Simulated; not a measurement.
**ZrSe2: energy against strain**

ZrSe2 (1T layered, P-3m1, 22.586 Å³/atom and stress up to 0.01 GPa in the relaxed cell, c along z) under a strain ε along a direction in the basal plane (axis x), the other axes held. PBEsol-D3(BJ) in a plane-wave DFT program (PAW, default set), 420 eV, 18×18×10 Γ-centred mesh, Fermi-Dirac smearing 0.10 eV; ions are relaxed, or left where forces stay under 0.02 eV/Å, within the symmetry of each cell. Against the start cell, which lies near the measured one, the relaxed cell differs by -10.3 % in volume and -4.9 % in c; the values below rest on it.

Here s stands for strain and y for E less E0.

```
strain (%)  E less E0 (meV/atom)
----------  --------------------
-1.00                       0.99
-0.50                       0.29
0.00                        0.00
0.50                        0.12
1.00                        0.64
2.50                           ?
```

The 5 complete rows are fitted with a parabola, y against s. Least squares gives y = 0.001 - 0.1740·s + 0.8143·s². Residuals (row less fit): 0.001, -0.002, -0.001, 0.002, -0.001; standard error 0.002 (degrees of freedom: 2). Twice the quadratic coefficient over the volume, 2 × 0.8143 meV × 10⁴ × 0.1602 / 22.586 Å³, is the elastic constant C11 = 115.5 ± 0.4 GPa (± standard error of the fit, which holds the terms cut off). The linear term is larger than the near-zero stress of the relaxed cell allows, so it should not be read as a real stress: at a fixed cutoff the plane-wave basis changes with the cell, which can tilt the curve in this way.

Predict the withheld y at s = 2.50 from the fit, and compare with the calculation.

y = 0.001 - 0.1740 × 2.5 + 0.8143 × 2.5² = 4.655 meV/atom. The calculation gives 4.56 meV/atom, 0.095 meV/atom below the prediction (2.1 % of the range of y in the table). The row lies outside the fitted rows, so this is an extrapolation. The scatter of the fitted rows lies at the last printed digit.

A polynomial of degree 3 through the 10 other runs of the series gives 4.56 there, so most of the miss is curvature that the fit leaves out. This level leaves no gap over 0.05 eV at strain -1.00, -0.50, 0.00, 0.50, 1.00, 2.50 %, though real ZrSe2 is a semiconductor. Rows are the converged runs of the series near zero and its far end; series whose fitted rows scatter by over a few per cent of the range, as at a crossing or softening among them, aren't shown in this form, nor equations of state whose B0' disagrees with the runs' pressures. Most that stay on the fit to the last digits aren't either.
